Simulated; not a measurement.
SnS (Fm-3m, No. 225, 2 atoms in the cell; start mp-1876; a measured phase of this formula has another space group) was calculated with G0W0@HSE06 (plane waves, hard PAW, contour deformation).

The same calculation (at the PBEsol cell, 23.476 Å³/atom) with different numerical settings; throughout: k mesh 2×2×2:

```tsv
run	response cutoff (eV)	empty bands	quasiparticle gap on the mesh (eV)	quasiparticle gap at Γ (eV)	rough time
1	100	196	1.405	8.192	40 core-s
2	150	360	1.336	8.221	90 core-s
3	200	554	1.286	8.246	3 core-min
4	250	774	1.262	8.259	5 core-min
5	300	1018	1.249	8.268	7 core-min
```

In the column quasiparticle gap on the mesh (eV) the first row differs from the last by +0.156 and the next to last by +0.013.

The last row is no converged limit: other settings stay fixed. The mesh holds only Γ, X and L, and the gap on it is the direct one at L. The crystal's smallest gap can lie between these points and be much smaller, so this column shows convergence with the response cutoff, not the gap of the crystal.

Spin–orbit coupling is not included.

Note: filled d or f shells below the valence bands can shift G0W0 gaps through exchange with them, which wasn't tested here. Note: GW on a hybrid start was not checked against another program.

A start named mp-… is a Materials Project structure, which need not be a measured phase.
